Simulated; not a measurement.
Here is the system:

```
CELL_PARAMETERS angstrom
      3.72672     0.00000     0.00000
      0.00000     3.72672     0.00000
      0.00000     0.00000     3.72672
ATOMIC_POSITIONS crystal
  Pb 0.00000 0.00000 0.00000
  Ti 0.50000 0.50000 0.50000
  O  0.00000 0.50000 0.50000
  O  0.50000 0.50000 0.00000
  O  0.50000 0.00000 0.50000
```

This is the cubic perovskite, relaxed at a pressure of 45 GPa. No spin polarisation.

Calculations: Kohn–Sham DFT with the r2SCAN functional, run with PAW and 500 eV plane waves, no spin-orbit coupling. Γ-centred 8×8×8 mesh, Fermi–Dirac width 0.05 eV.

Problem. What width of the top valence band does the calculation give?

Solution. 1.95 eV.

Problem. Predict the hole mass (principal values).

Solution. 0.19, 0.70, 0.70 mₑ.

Spin-orbit coupling is missing from the scalar runs, and it is large for Pb. Effective masses come from finite differences of ±0.01 Å⁻¹. Each relaxation kept the symmetry of its starting cell; stability was not tested. So far from ambient conditions the real material may have changed phase. Run without spin polarisation: TiPbO3.
